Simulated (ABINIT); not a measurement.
**ABINIT run on SiTe₂ (P-3m1, 3 atoms in the cell): self-consistent single point**

Method of the run: PBEsol, norm-conserving pseudopotentials (PseudoDojo nc-sr-04 PBEsol standard) (plane waves; ABINIT 10.0.3).

The input file:

```
# SiTe2, PseudoDojo nc-sr-04 PBEsol standard
pp_dirpath "./"
pseudos "Si.upf, Te.upf"
acell 3*1.0
rprim
         7.1660477416   -0.0000005413    0.0000000000
        -3.5830234020    6.2059796596    0.0000000000
         0.0000000000    0.0000000000   13.3481107169
natom 3
ntypat 2
znucl 14 52
typat 1 2 2
xcart
         0.0000000000    0.0000000000    0.0000000000
         0.0000003125    4.1373195926   10.3235623096
         3.5830240271    2.0686595257    3.0245484073
ecut 1116 eV
occopt 7
tsmear 0.00999582
nband 24
kptopt 1
ngkpt 8 8 4
nshiftk 1
shiftk 0 0 0
nstep 80
tolvrs 1.0e-11
prtwf 0
prtden 0
prtvol 1
enunit 2
```

The program printed (abridged):

```
 Symmetries : space group P-3 m 1 (#164); Bravais hP (primitive hexag.)

 -outvars: echo values of preprocessed input variables --------
            acell      1.0000000000E+00  1.0000000000E+00  1.0000000000E+00 Bohr
             ecut      4.10122471E+01 Hartree
           enunit           2
              ixc     -116133
         kptrlatt        8    0    0      0    8    0      0    0    4
          kptrlen      5.33924429E+01
            natom           3
            nband          24
            ngfft          45      45      80
             nkpt          35
            nstep          80
             nsym          12
           ntypat           2
           occopt           7
            rprim      7.1660477416E+00 -5.4130000000E-07  0.0000000000E+00
                      -3.5830234020E+00  6.2059796596E+00  0.0000000000E+00
                       0.0000000000E+00  0.0000000000E+00  1.3348110717E+01
          spgroup         164
           tolvrs      1.00000000E-11
           tsmear      9.99582000E-03 Hartree
            typat      1  2  2
             xred      0.0000000000E+00  0.0000000000E+00  0.0000000000E+00
                       3.3333333333E-01  6.6666666667E-01  7.7341000000E-01
                       6.6666666667E-01  3.3333333333E-01  2.2659000000E-01
            znucl       14.00000   52.00000

== DATASET  1 ==================================================================

 Real(R)+Recip(G) space primitive vectors, cartesian coordinates (Bohr,Bohr^-1):
 R(1)=  7.1660477 -0.0000005  0.0000000  G(1)=  0.1395469  0.0805675  0.0000000
 R(2)= -3.5830234  6.2059797  0.0000000  G(2)=  0.0000000  0.1611349  0.0000000
 R(3)=  0.0000000  0.0000000 13.3481107  G(3)=  0.0000000  0.0000000  0.0749170
 Unit cell volume ucvol=  5.9362178E+02 bohr^3
 Angles (23,13,12)=  9.00000000E+01  9.00000000E+01  1.20000000E+02 degrees

 getcut: wavevector=  0.0000  0.0000  0.0000  ngfft=  45  45  80
         ecut(hartree)=     41.012   => boxcut(ratio)=   2.07897

12 -116133 2 -1 1510                          pspcod,pspxc,lmax,lloc,mmax
     nproj     2     2     2     0

12 -116133 3 -1 1294                          pspcod,pspxc,lmax,lloc,mmax
     nproj     3     2     2     2

   2.93696788E+03                                ecore*ucvol(ha*bohr**3)

_setup2: Arith. and geom. avg. npw (full set) are    7447.863    7447.855

--- !BeginCycle
solver: {iscf: 7, nstep: 80, nline: 4, wfoptalg: 0, }
tolerances: {tolvrs: 1.00E-11, }
...

     iter   Etot(hartree)      deltaE(h)  residm     vres2
 ETOT  1  -212.49111049608    -2.125E+02 1.398E+00 1.339E+02
 ETOT  2  -213.44450233999    -9.534E-01 3.801E-02 1.367E+01
 ETOT  3  -213.44525861767    -7.563E-04 1.271E-02 6.885E+00
 ETOT  4  -213.44544242366    -1.838E-04 3.522E-03 9.902E-02
 ETOT  5  -213.44544693996    -4.516E-06 4.720E-03 8.743E-02
 ETOT  6  -213.44544891674    -1.977E-06 8.538E-04 3.730E-03
   [... 2 lines left out ...]
 ETOT  9  -213.44544938312    -6.755E-10 3.400E-04 8.356E-07
 ETOT 10  -213.44544938314    -2.376E-11 2.430E-04 1.522E-07
 ETOT 11  -213.44544938316    -1.143E-11 1.548E-04 1.880E-09
 ETOT 12  -213.44544938315     7.987E-12 1.056E-04 9.954E-10
 ETOT 13  -213.44544938315     2.302E-12 1.538E-04 9.371E-12

 At SCF step   13       vres2   =  9.37E-12 < tolvrs=  1.00E-11 =>converged.

 Cartesian components of stress tensor (hartree/bohr^3)
  sigma(1 1)=  6.17911939E-05  sigma(3 2)=  0.00000000E+00
  sigma(2 2)=  6.17911939E-05  sigma(3 1)=  0.00000000E+00
  sigma(3 3)= -2.83288106E-06  sigma(2 1)= -2.76662257E-14

 ----iterations are completed or convergence reached----

 reduced coordinates (array xred) for    3 atoms
       0.000000000000      0.000000000000      0.000000000000
       0.333333333333      0.666666666667      0.773410000003
       0.666666666667      0.333333333333      0.226589999997
 cartesian forces (eV/Angstrom) at end:
    1      0.00000000000000     0.00000000000000    -0.00000000000000
    2     -0.00000000000000    -0.00000000000000    -0.12486568571350
    3      0.00000000000000     0.00000000000000     0.12486568571350
 frms,max,avg= 5.8862249E-02 1.2486569E-01   0.000E+00  0.000E+00  0.000E+00 e/A
 length scales=  1.000000000000  1.000000000000  1.000000000000 bohr
              =  0.529177208590  0.529177208590  0.529177208590 angstroms
 Fermi (or HOMO) energy (hartree) =   0.15530   Average Vxc (hartree)=  -0.35407
 Eigenvalues (hartree) for nkpt=  35  k points:
 kpt#   1, nband= 24, wtk=  0.00391, kpt=  0.0000  0.0000  0.0000 (reduced coord)
  -1.19047   -1.19047   -1.19046   -1.19046   -1.18885   -1.18885   -1.18875   -1.18875
  -1.18845   -1.18839   -0.34118   -0.26835   -0.08025    0.11959    0.13150    0.13150
   0.15155    0.15155    0.18882    0.26762    0.27668    0.27668    0.33253    0.39976
      occupation numbers for kpt#   1
   2.00000    2.00000    2.00000    2.00000    2.00000    2.00000    2.00000    2.00000
   2.00000    2.00000    2.00000    2.00000    2.00000    2.00000    1.99924    1.99924
   1.40384    1.40384    0.00000    0.00000    0.00000    0.00000    0.00000    0.00000
 prteigrs : prtvol=0 or 1, do not print more k-points.

 Fermi (or HOMO) energy (eV) =   4.22588   Average Vxc (eV)=  -9.63472
 Eigenvalues (   eV  ) for nkpt=  35  k points:
 kpt#   1, nband= 24, wtk=  0.00391, kpt=  0.0000  0.0000  0.0000 (reduced coord)
 -32.39428  -32.39428  -32.39398  -32.39398  -32.35014  -32.35014  -32.34747  -32.34747
 -32.33928  -32.33762   -9.28391   -7.30215   -2.18358    3.25408    3.57837    3.57837
   4.12396    4.12396    5.13800    7.28218    7.52874    7.52874    9.04857   10.87815
 prteigrs : prtvol=0 or 1, do not print more k-points.

--- !EnergyTerms
comment             : Components of total free energy in Hartree
kinetic             :  1.15300859542163E+02
hartree             :  5.93919798467939E+01
xc                  : -5.01687581994513E+01
Ewald energy        : -1.16055889994957E+02
psp_core            :  4.94754064713158E+00
local_psp           : -1.68207305718728E+02
non_local_psp       : -5.86522525398367E+01
internal            : -2.13443826416885E+02
'-kT*entropy'       : -1.62296626025726E-03
total_energy        : -2.13445449383145E+02
total_energy_eV     : -5.80814605633497E+03
band_energy         : -2.44135107177501E+01
...

-Cartesian components of stress tensor (GPa)         [Pressure= -1.1842E+00 GPa]
- sigma(1 1)=  1.81795938E+00  sigma(3 2)=  0.00000000E+00
- sigma(2 2)=  1.81795938E+00  sigma(3 1)=  0.00000000E+00
- sigma(3 3)= -8.33462244E-02  sigma(2 1)= -8.13968324E-10

 Calculation completed.
```

The run converged in 13 iterations.

The starting cell comes from a database of computed structures (which also holds hypothetical and non-ambient phases and stackings), without a prior relaxation at this level. Its lattice was rescaled by a random factor within 2.5 % of one. The run gives no clean gap (levels at the Fermi energy touch, overlap or are partly filled at this smearing), which alone does not show that the compound is a metal.

Cost on one core of a shared machine: roughly 9 min.
